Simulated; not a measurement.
Step 2 of the relaxation of Au on the Se site in monolayer 1H WSe2, charge 0: positions (Å) and forces (eV/Å). Calculation: PBE, PAW (plane waves to 420 eV). 3×3×1 Γ-centred k-points, spin-polarised from a moment of 1 μB. The relaxation began from host sites, with small random moves.

```
48
Lattice="13.2809 0.0000 0.0000 -6.6404 11.5016 0.0000 0.0000 0.0000 20.0000" Properties=species:S:1:pos:R:3:forces:R:3 pbc="T T T"
W     -0.0221     1.9624     9.9595    0.5326   -0.3552    0.3325
Au     1.6794     0.9287    11.9222   -0.0236    0.0526   -0.7933
Se     1.6865     0.9592     8.3576   -0.3132   -0.2672   -0.0785
W     -1.6437     4.7826    10.0095   -0.0187    0.2170   -0.0514
Se     0.0332     3.8346    11.6859   -0.0599   -0.1363   -0.0663
Se    -0.0105     3.8516     8.2853    0.0569   -0.1250    0.0380
W     -3.3155     7.6779     9.9993    0.0021   -0.1457   -0.0915
Se    -1.6546     6.7099    11.6816   -0.0675   -0.0119   -0.0224
Se    -1.6702     6.7013     8.3242    0.0647   -0.0174    0.0135
W     -5.0226    10.4129     9.9248    0.3310    1.0449    0.4959
Se    -3.3583     9.5858    11.6858    0.1416    0.1678   -0.2164
Se    -3.3152     9.5662     8.2771    0.1061   -0.0890   -0.0247
W      3.3664     1.9925     9.9180   -0.4522   -0.0017    1.1303
Se     4.9599     0.9867    11.6755   -0.1174   -0.1286   -0.3992
Se     4.9841     0.9775     8.2915    0.2284   -0.2115   -0.0584
W      1.6804     4.7550     9.9908   -0.2854    0.2421   -0.1191
Se     3.2904     3.8371    11.6898    0.3294   -0.1622   -0.1031
Se     3.3478     3.8713     8.2734   -0.0213   -0.0605   -0.1755
W     -0.0067     7.6600     9.9962    0.0808    0.0365    0.0622
Se     1.6548     6.6872    11.6735    0.0632    0.0790   -0.1594
Se     1.6609     6.6960     8.3278   -0.0487    0.0148   -0.0532
W     -1.6926    10.5461     9.9883    0.0357    0.1839    0.1894
Se    -0.0049     9.5891    11.6701   -0.0650    0.0275   -0.1712
Se     0.0020     9.5846     8.3217   -0.1173    0.0390    0.0941
W      6.6489     1.9266     9.9900   -0.0859   -0.2656    0.1249
Se     8.2997     0.9556    11.6840    0.0211    0.0535   -0.1163
Se     8.3017     0.9595     8.3123    0.0439    0.0814    0.0245
W      4.9753     4.7987     9.9970   -0.0694    0.0111    0.2352
Se     6.6444     3.8302    11.6748   -0.0401    0.1087   -0.0080
Se     6.6397     3.8389     8.3254    0.0799    0.0511   -0.0939
W      3.3230     7.6547     9.9910    0.0163    0.1540    0.2156
Se     4.9838     6.7200    11.6805    0.0023   -0.0818   -0.0752
Se     4.9839     6.7078     8.3180    0.0402    0.0076   -0.0229
W      1.6663    10.5523     9.9936   -0.1616   -0.0858    0.1060
Se     3.3195     9.5842    11.6695    0.1173    0.0093   -0.1401
Se     3.3145     9.5790     8.3191    0.0955    0.0312    0.0347
W      9.9663     1.9113     9.9999   -0.0633   -0.0123   -0.0697
Se    11.6474     0.9746    11.6748    0.0562   -0.1942   -0.2033
Se    11.6101     0.9742     8.2785    0.1292   -0.0524    0.2441
W      8.2991     4.7998    10.0008    0.1085   -0.0013    0.0399
Se     9.9667     3.8285    11.6782   -0.0711    0.0497   -0.0212
Se     9.9699     3.8399     8.3269   -0.0687   -0.0559    0.0613
W      6.6443     7.6701     9.9943   -0.3009    0.1076   -0.0125
Se     8.2984     6.7273    11.6749    0.0794   -0.1884    0.0162
Se     8.3022     6.7160     8.3198    0.0842   -0.0906    0.0004
W      4.9998    10.5467     9.9847    0.2230   -0.0056    0.1255
Se     6.6662     9.5870    11.6945   -0.3875    0.0165   -0.1805
Se     6.6248     9.5500     8.2624   -0.2309   -0.0407   -0.0570
```

The cell's energy here lies 0.18 eV above the relaxed end, reached after 10 steps.
